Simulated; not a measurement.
## How the band gap of CsCl-type CoAl moves with the method

CoAl is a metal, so the gap that spin-unpolarised Hartree–Fock opens is a failure of that level. No measured gap is used here.

```
level (code)                value (eV)  cell (Å³/atom)
---------------------  ---------------  --------------
LDA                      0.00           11.71
PBE                      0.00           11.71
PBE-D4                   0.00           11.24
r²SCAN                   0.00           11.71
LC-ωPBE                  0.00           10.73
r²SCAN0                  0.00           10.90
Hartree–Fock  3.05 (indirect)           11.51
```

Computed values are for a static lattice. A gap of zero means that the bands touch or overlap; how far they overlap is not shown. The crystal itself was run without spin with LDA, PBE, PBE-D4, r²SCAN, LC-ωPBE, r²SCAN0, Hartree–Fock; a magnetic state was not tried in these runs. LC-ωPBE, r²SCAN0, Hartree–Fock: the run has no spin polarisation, so it can have missed a magnetic state. Values are at the level's own relaxed cell; LDA, PBE and r²SCAN at a published cell (a = 2.861 Å). Cutoffs and k meshes differ between the levels. The program's density-functional and Hartree–Fock values are scalar-relativistic unless marked +SOC, with PAW data made under PBE.

The program is a quantum-chemistry and plane-wave code.
